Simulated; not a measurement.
The reference is TiC in the rock salt structure (space group Fm-3m, No. 225; relaxed with 0.1 eV smearing).

```xyz
2
Lattice="0.0000 2.1665 2.1665 2.1665 0.0000 2.1665 2.1665 2.1665 0.0000" Properties=species:S:1:pos:R:3 pbc="T T T"
C      0.0000     0.0000     0.0000
Ti     2.1665     2.1665     2.1665
```

Cartesian axes are those of the cell as printed.

All numbers come from PBE (PAW, no spin-orbit coupling).

Before the change:

| Item | Value |
|---|---|
| Shortest interatomic distance | 2.167 Å |
| Band gap | zero |

The change: the symmetric strain tensor [-0.0065 0.0034 0.0068; 0.0034 -0.0170 -0.0173; 0.0068 -0.0173 0.0131]; the atoms relax in the strained cell.

### Question
Predict the new stress.

### Answer
The stress (xx, yy, zz, yz, xz, xy; compression positive) amounts to (4.1, 8.8, -3.3, 5.8, -2.2, -1.1) GPa.

### Question
Predict the new energy relative to the base.

### Answer
The energy grows by 14 meV/atom.

### Question
Estimate the effect on the shortest interatomic distance.

### Answer
The shortest interatomic distance shrinks by 0.0365 Å (2.167 Å → 2.130 Å).

### Question
How does this affect the band gap?

### Answer
The band gap stays zero.

Stability against distortions was not tested. All final runs are without spin polarisation.
